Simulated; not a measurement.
A Pt slab with (111) faces (5 atoms a cell, 5 planes), at the in-plane lattice given

Method: PBE (plane waves to 420 eV, PAW).

Set-up: 5 atoms; mesh 12x12x1; 0.1 eV smearing; dipole correction on; all atoms relaxed; start symmetry kept, larger cells not searched; spin-polarised from one start with parallel moments (other orders not tried) (start moments in μB, atoms counted from 1: Pt1 0.5, Pt2 0.5, Pt3 0.5, Pt4 0.5, Pt5 0.5), no spin-orbit, no U. The starting moment vanished.

End structure:

```
CELL_PARAMETERS angstrom
      2.77186     0.00000     0.00000
      1.38593     2.40050     0.00000
      0.00000     0.00000    26.50000
ATOMIC_POSITIONS crystal
  Pt 0.66667 0.66667 0.29696
  Pt 0.00000 0.00000 0.38543
  Pt 0.33333 0.33333 0.47270
  Pt 0.66667 0.66667 0.55996
  Pt 0.00000 0.00000 0.64844
```

- work function of the top face = 5.73 eV
- energy released by relaxation = 0.057 eV a cell (from evenly spaced planes at heights 0.30189, 0.38729, 0.47270, 0.55810 and 0.64350 of the cell, in-plane lattice held; the inner spacings widen too, so this is not the surface's own relaxation alone)
- magnetic moment of the cell = 0.00 μB
- cost = very roughly 4 core-minutes
